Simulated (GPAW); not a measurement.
Worked example: self-consistent single point of GaAgSe2 (P1, 8 atoms in the cell) in GPAW.

Computed with PBE, GPAW PAW datasets PBE (gpaw-data 1.0.1) (plane waves; GPAW).

The change in words: atoms moved at random. Reference geometry:
```
CELL_PARAMETERS angstrom
     -2.99235     2.99235     5.54885
      2.99235    -2.99235     5.54885
      2.99235     2.99235    -5.54885
ATOMIC_POSITIONS crystal
  Ga 0.25000 0.75000 0.50000
  Ga 0.50000 0.50000 0.00000
  Ag 0.00000 0.00000 0.00000
  Ag 0.75000 0.25000 0.50000
  Se 0.59336 0.62500 0.46836
  Se 0.37500 0.84336 0.96836
  Se 0.15664 0.12500 0.53164
  Se 0.87500 0.40664 0.03164
```

Reference input (self-consistent single point, DFT PBE, plane waves, GPAW PAW datasets PBE (gpaw-data 1.0.1)): mode = pw; ecut = 550 eV; xc = PBE; kpts = 3 3 3; mesh shift (steps) = 0 0 0; occupations.name = fermi-dirac; occupations.width = 0.05 eV; nbands = -4; convergence.bands = -2; symmetry.symmorphic = false; symmetry.tolerance = 0.0005; maxiter = 120. This run's input differs from it in these lines:

```diff
@@ -8,10 +8,10 @@
                     [2.992350, 2.992350, -5.548845]],
-              positions=[[2.992350, 0.000000, 2.774423],
-                         [0.000000, 0.000000, 5.548845],
-                         [0.000000, 0.000000, 0.000000],
-                         [0.000000, 2.992350, 2.774423],
-                         [1.496175, 1.306819, 4.161634],
-                         [4.299169, 1.496175, 1.387211],
-                         [1.496175, 1.685531, -1.387211],
-                         [-1.306819, 1.496175, 6.936056]],
+              positions=[[3.041149, -0.016015, 2.816305],
+                         [-0.006338, -0.010749, 5.625086],
+                         [-0.010503, -0.024531, -0.028432],
+                         [-0.026422, 3.041616, 2.725448],
+                         [1.516999, 1.321078, 4.178841],
+                         [4.329538, 1.514395, 1.392366],
+                         [1.448845, 1.696606, -1.465644],
+                         [-1.316215, 1.454653, 6.951393]],
               pbc=True)
```

The program printed (abridged):

```
     iter     time        total  log10-change:
                         energy   eigst   dens
iter:   1 --:--:--   -29.544835   -0.24
iter:   2 --:--:--   -29.412311   -1.40  -1.25
iter:   3 --:--:--   -28.896908   -1.18  -1.28
iter:   4 --:--:--   -28.999819   -1.84  -1.58
iter:   5 --:--:--   -29.307448   -1.13  -1.70
iter:   6 --:--:--   -28.892247   -1.88  -1.95
iter:   7 --:--:--   -28.862166   -2.30  -2.24
iter:   8 --:--:--   -28.863341c  -3.51  -2.66
iter:   9 --:--:--   -28.862040c  -4.11  -2.85
iter:  10 --:--:--   -28.862079c  -4.16  -2.91
iter:  11 --:--:--   -28.861676c  -4.63  -2.91
iter:  12 --:--:--   -28.861638c  -5.51  -3.40
iter:  13 --:--:--   -28.861701c  -5.01  -3.43
iter:  14 --:--:--   -28.861654c  -5.57  -3.53
iter:  15 --:--:--   -28.861654c  -6.62  -3.79
iter:  16 --:--:--   -28.861658c  -7.07  -3.86
iter:  17 --:--:--   -28.861661c  -6.85  -3.90
iter:  18 --:--:--   -28.861651c  -6.81  -4.01c
iter:  19 --:--:--   -28.861649c  -5.65  -4.09c
iter:  20 --:--:--   -28.861641c  -6.42  -3.92
iter:  21 --:--:--   -28.861645c  -6.64  -4.28c
iter:  22 --:--:--   -28.861641c  -6.97  -4.36c
iter:  23 --:--:--   -28.861641c  -6.52  -4.58c
iter:  24 --:--:--   -28.861641c  -6.80  -4.55c
iter:  25 --:--:--   -28.861641c  -8.49c -5.13c
Converged after 25 iterations.

Dipole moment: (-1.709664, 2.982539, -1.004007) |e|*Ang

Energy contributions relative to reference atoms: (reference = -659379.124288)

Kinetic:        +67.366910
Potential:      -63.201827
External:        +0.000000
XC:             -33.213344
Entropy (-ST):   -0.001074
Local:           +0.187158
SIC:             +0.000000
--------------------------
Free energy:    -28.862177
Extrapolated:   -28.861641

Showing only first 2 kpts
 Kpt  Band  Eigenvalues  Occupancy
  0    30      4.11417    1.99862
  0    31      4.30160    1.94298
  0    32      4.65028    0.06184
  0    33      6.78517    0.00000

  1    30      3.64355    2.00000
  1    31      3.79515    2.00000
  1    32      6.32933    0.00000
  1    33      6.84751    0.00000

Fermi level: 4.47803

Gap: 0.349 eV
Transition (v -> c):
   [... lines left out ...]
  2 Ag    0.15053    0.11372    0.07312
  3 Ag    0.08795   -0.20996    0.20735
  4 Se   -0.44243   -0.07210   -0.12571
  5 Se    0.15910   -0.46047    0.07819
  6 Se    1.16000   -0.79349    1.30036
  7 Se   -0.17044    0.70976    0.14461

Stress tensor:
    -0.018574     0.009233    -0.003402
     0.009233    -0.018953     0.003183
    -0.003402     0.003183    -0.016499
Stress (GPa, Voigt): [-2.9759 -3.0365 -2.6435  0.51   -0.545   1.4793]
```

The run converged in 25 iterations. GPAW prints stress with tension positive. Against the reference run the free energy goes up by 23.2 meV/atom, the pressure goes from 2.48 to 2.89 GPa, the largest force goes from 0.279 to 1.915 eV/Å and the gap on the mesh goes from 0.377 to 0.349 eV.

The starting cell comes from a database of computed structures (which also holds hypothetical and non-ambient phases and stackings), without a prior relaxation at this level. For this run, on top of that: atoms moved at random. Forces in this geometry exceed 1 eV/Å.

Cost on one core of a shared machine: roughly 2 min.
